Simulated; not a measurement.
## Antifluorite Na₂O

All values below come from PBE (plane waves, PAW).

Run with plane-wave cutoff 520 eV, 10×10×10 k mesh, Fermi–Dirac smearing 0.01 eV, scalar-relativistic PAW data made under PBE.

Cell: relaxed at this level.

```
Item                                               Result
------------------------------------------  -------------
equilibrium volume per atom                 14.56 Å³/atom
bulk modulus B0                                  45.4 GPa
lattice constant a                                5.591 Å
band gap                                          1.89 eV
pressure derivative B′ of the bulk modulus            4.3
```

Measured, for comparison: equilibrium volume per atom 14.25 Å³/atom, lattice constant a 5.55 Å (room temperature, no zero-point or thermal correction; as tabulated in Shukla et al. (1998), arXiv:cond-mat/9803380). Computed (rounded) less measured: equilibrium volume per atom +2.2 %, lattice constant a +0.7 %.

The computed numbers hold no vibrational or temperature effects.

It cost very roughly 23 core-seconds of CPU time.
